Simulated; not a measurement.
An input (r2SCAN+rVV10, no SOC):

Input:
```yaml
crystal:
  lattice:
    - [3.8258378046, 0, 0]
    - [-1.9129189023, 3.3132727295, 0]
    - [0, 0, 6.2309239017]
  atoms:
    - { symbol: Sn, position: [0, 0, 0] }
    - { symbol: Se, position: [0.3333333333, 0.6666666667, 0.2529393918] }
    - { symbol: Se, position: [0.6666666667, 0.3333333333, 0.7470606082] }
basis: { ecutwfc: 500, ecutrho_ratio: 4, xc_grid: 4, fft_grid_basis: typed }
kpoints: { mp_grid: { grid: [10, 10, 6] } }
hamiltonian:
  xc: r2scan
  dispersion: rvv10
  pseudopotentials: { kind: paw }
scf: { occupations: { method: fermi_dirac, width: 0.05 } }
relax: { f_tol: 0.01, max_steps: 60, cell: { stress_tol: 0.02, p_target: 0.9 } }
output: { forces: true, stress: true }
checkpoint: { write: state.ck, write_every: 1000 }
```

**Question.** Which symmetry and how many k-points will the program report, and about how many plane waves at Γ?

**Answer.** Space group P-3m1 (ITA 164) with 12 operations, k-points 72 of 600, and 1985 plane waves at Γ.

Load acts through the strain it causes; cell and atoms are relaxed under it. Stability against distortions was not tested. The starting cell is SnSe$_{2}$, relaxed at zero pressure, in the CdI2 type structure (space group P-3m1, No. 164; layered, stacked along the Cartesian z axis); the run relaxes it under 0.9 GPa.
